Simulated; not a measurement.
# F on the 1x1 (0001) surface of corundum (cut with top plane Al), one in a 1x1 cell, started at the site 'hollow Al-O-O-O over O at depth 2.3 Å'

Host crystal: corundum, with a band gap (PBE, scalar-relativistic without spin-orbit coupling).

These are PBE (plane waves to 420 eV, PAW) values and carry that method's errors.

Set-up: 21 atoms, 6.7 Å thick at the start under the adsorbate (thin: gaps and levels are the slab's own); mesh 6x6x1; 0.01 eV smearing; dipole correction on; 9 atoms held, the rest relaxed; no symmetry held; spin-polarised, ending with about 1.0 μB a cell, a value that depends on the mesh; orders that need a larger cell were not tried, no spin-orbit, no U, no dispersion correction. The slab shows no gap over 0.04 eV on its mesh. At the end it is bonded to Al. In PBE it is, or lies within 0.03 eV of, the lowest of the starts that converged.

| Item | Value |
|---|---|
| adsorption energy against ½ F2(g) | -2.24 eV |
| work function of the top face | 9.93 eV |
| change of the step from the bottom to the top vacuum level, against the clean slab | 3.70 eV |
| energy released by relaxation | 4.90 eV |
| height of the binding atom over the mean of the host atoms within 0.3 Å of the top one | 1.649 Å |
| nearest host atoms of the binding atom | Al at 1.65 Å, O at 2.92 Å, O at 2.92 Å |
| largest move of a host atom | 0.64 Å |
| caution | the clean host was not checked against rearrangement in a larger or rattled cell |
| note | in the relaxation the adsorbate left its starting site by 1.6 Å |
| cost | very roughly 25 core-minutes |

A negative adsorption energy means that the adsorbate is more stable on the surface than in its reference.
